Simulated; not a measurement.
Here is the system:

End structure of monolayer 1T PtS2 under +6 % biaxial strain:

```yaml
crystal:
  lattice:
    - [3.78989, 0.00000, 0.00000]
    - [-1.89494, 3.28214, 0.00000]
    - [0.00000, 0.00000, 21.50000]
  atoms:
    - { symbol: Pt, position: [0.00000, 0.00000, 0.50000] }
    - { symbol: S, position: [0.33333, 0.66667, 0.55176] }
    - { symbol: S, position: [0.66667, 0.33333, 0.44824] }
```

Set-up: 3 atoms; mesh 12x12x1; 0.025 eV smearing; dipole correction on; all atoms relaxed; symmetry of the start imposed; no spin, no spin-orbit, no U.

Question: Give the highest filled level below the top vacuum level at the level the program with PBE.

Answer: 6.21 eV

Question: Give the gap of the slab on its k-mesh at the level PBE.

Answer: 1.30 eV
